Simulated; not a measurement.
A 55-atom cell of F interstitial in bcc Mo, charge 0, off equilibrium (a step of a relaxation). Level of theory: PBE, PAW (plane waves to 420 eV). 4×4×4 shifted k-points, no spin polarisation. The relaxation began from host sites. No random moves were made, so the site's symmetry is held. Other starts of this defect can end lower.

```
55
Lattice="9.482 0.000 0.000 0.000 9.482 0.000 0.000 0.000 9.482" Properties=species:S:1:pos:R:3 pbc="T T T"
Mo    -0.017     0.009    -0.025
Mo     1.360     1.710     1.580
Mo    -0.017     0.009     3.186
Mo     1.555     1.571     4.759
Mo    -0.014    -0.018     6.322
Mo     1.555     1.571     7.885
Mo    -0.028     3.206    -0.014
Mo     1.580     4.779     1.580
Mo    -0.028     3.206     3.175
Mo     1.585     4.724     4.738
Mo     0.003     3.174     6.322
Mo     1.585     4.724     7.906
Mo     0.004     6.339     0.005
Mo     1.548     7.885     1.580
Mo     0.004     6.339     3.156
Mo     1.566     7.857     4.769
Mo    -0.002     6.291     6.322
Mo     1.566     7.857     7.874
Mo     3.161    -0.130    -0.220
Mo     4.961     1.710     1.580
Mo     3.161    -0.130     3.381
Mo     4.767     1.571     4.759
Mo     3.161    -0.022     6.322
Mo     4.767     1.571     7.885
Mo     3.161     3.178    -0.033
Mo     4.741     4.779     1.580
Mo     3.161     3.178     3.194
Mo     4.736     4.724     4.738
Mo     3.161     3.131     6.322
Mo     4.736     4.724     7.906
Mo     3.161     6.284     0.000
Mo     4.774     7.885     1.580
Mo     3.161     6.284     3.161
Mo     4.755     7.857     4.769
Mo     3.161     6.281     6.322
Mo     4.755     7.857     7.874
Mo     6.339     0.009    -0.025
Mo     7.902     1.603     1.580
Mo     6.339     0.009     3.186
Mo     7.902     1.599     4.755
Mo     6.336    -0.018     6.322
Mo     7.902     1.599     7.888
Mo     6.350     3.206    -0.014
Mo     7.902     4.782     1.580
Mo     6.350     3.206     3.175
Mo     7.902     4.772     4.743
Mo     6.318     3.174     6.322
Mo     7.902     4.772     7.901
Mo     6.318     6.339     0.005
Mo     7.902     7.931     1.580
Mo     6.318     6.339     3.156
Mo     7.902     7.889     4.738
Mo     6.323     6.291     6.322
Mo     7.902     7.889     7.905
F      3.161     0.790     1.580
```

**Question.** Which atoms (counted from 1) feel the largest forces, and how much energy is still released from this step to the end of the relaxation?

**Answer.** 
```
atom     Fx     Fy     Fz  size (eV/Å)
----  -----  -----  -----  -----------
Mo2   -0.46   0.21   0.00         0.50
Mo21   0.00  -0.21   0.46         0.50
Mo19   0.00  -0.21  -0.46         0.50
Mo20   0.46   0.21   0.00         0.50
```
From this step on, relaxation lowers the energy by a further 0.10 eV.
